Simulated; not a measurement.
**Response to strain in Hf**

The parent structure is Hf in the hcp (Mg type) structure (space group P6_3/mmc, No. 194; a = 3.2040 Å, c = 5.0726 Å; relaxed with 0.1 eV smearing). Axes: x lies along a and z along c of the hexagonal cell.

Strains are applied to the cell and any free atomic positions relax.

All numbers come from an electronic-structure code, PBE, PAW, cutoff 420 eV, no spin-orbit coupling.

Notes on the quantities. energy relative to the base: free energy F.

```
variant                         energy relative to the base  volume per atom
------------------------------  ---------------------------  ---------------
base                                             0 meV/atom         22.55 Å³
uniaxial strain ε_xx = −3.00 %                 +12 meV/atom         21.87 Å³
uniaxial strain ε_xx = −2.50 %                +8.1 meV/atom         21.98 Å³
uniaxial strain ε_xx = −2.00 %                +5.1 meV/atom         22.10 Å³
uniaxial strain ε_xx = −1.50 %                +2.9 meV/atom         22.21 Å³
uniaxial strain ε_xx = −1.00 %                +1.3 meV/atom         22.32 Å³
uniaxial strain ε_xx = +0.50 %                +0.3 meV/atom         22.66 Å³
uniaxial strain ε_xx = +1.00 %                +1.2 meV/atom         22.77 Å³
uniaxial strain ε_xx = +2.50 %                          ___         23.11 Å³
uniaxial strain ε_xx = +3.00 %                 +10 meV/atom         23.22 Å³
```

**Question.** What belongs in the blanks?

**Answer.** 
- uniaxial strain ε_xx = +2.50 %, energy relative to the base: +7.2 meV/atom

No phonon test of stability was made. The final runs are not spin-polarised.
